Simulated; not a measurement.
Consider SrO in the rock salt structure (space group Fm-3m, No. 225).

```
CELL_PARAMETERS angstrom
      0.00000     2.59746     2.59746
      2.59746     0.00000     2.59746
      2.59746     2.59746     0.00000
ATOMIC_POSITIONS crystal
  Sr 0.00000 0.00000 0.00000
  O  0.50000 0.50000 0.50000
```

Cartesian axes are those of the cell as printed.

Computed with plane-wave PAW DFT at the PBE level (unnamed code 420 eV), no SOC.

Strains are applied to the cell and any free atomic positions relax.

One change was made to it. Results:

The energy hardly moves; the pressure (mean of the normal stresses, compression positive) remains 0.0 kbar.

What was done to the base?
A. tensor shear ε_xy = +2.00 %
B. tensor shear ε_xy = +1.71 %
C. tensor shear ε_xy = +0.29 %
D. tensor shear ε_xy = +1.43 %

C, tensor shear ε_xy = +0.29 %. For comparison, the energy relative to the base in the other runs: tensor shear ε_xy = +2.00 % gives +4.8 meV/atom; tensor shear ε_xy = +1.43 % gives +2.4 meV/atom; tensor shear ε_xy = +1.71 % gives +3.5 meV/atom.

No phonon test of stability was made.
